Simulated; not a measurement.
Start from Ba2ZnN2 (space group I4/mmm, No. 139; a = 4.124 Å, c = 12.794 Å).

Calculations: unnamed code, PBEsol, PAW, cutoff 420 eV, no SOC.

Base values:

Gap character: indirect, Γ → X, but nearly direct (0.421 eV against 0.425 eV for the direct gap at X)

The change: 1.09 electrons added to each five-atom primitive cell, a density of 1.0×10^22 cm⁻³, with a uniform compensating background at fixed cell, with the atoms relaxed, and a 300 K Fermi–Dirac width.

Question: How does this affect the Fermi level from band edge?

Answer: The Fermi level relative to the doped band's edge (positive inside the band; to 0.05 eV) comes out as +1.15 eV.

Charged cell with a jellium background: band edges are those of the host's band count, energies are not comparable with the neutral cell, and many-body gap narrowing is missing. Whether these cells are dynamically stable was not tested.
